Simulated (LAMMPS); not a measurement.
Atomistic model of a twist boundary about [001] in Pd (fcc), boundary plane (001), in-plane axes [310] of one grain along [3-10] of the other.

Method: classical force field (static), pair style eam, the elements' _u3.eam files (universal-3 set of Foiles, Baskes and Daw), run in LAMMPS.

```json
{
 "boundary energy (lowest found)": "0.730 J/m²",
 "excess_volume": "0.24 Å",
 "Σ": "5",
 "rotation_about_the_axis": "36.87 °",
 "disorientation (full cubic symmetry)": "36.87 °",
 "largest_excess_energy_of_an_atom": "0.18 eV",
 "lattice constant at 0 K": "3.890 Å",
 "cost": "about 40 core-seconds (a rough figure)"
}
```

Potential: the _u3.eam files of the LAMMPS distribution; the Cu file's header cites Foiles et al, Phys Rev B, 33, 7983 (1986).
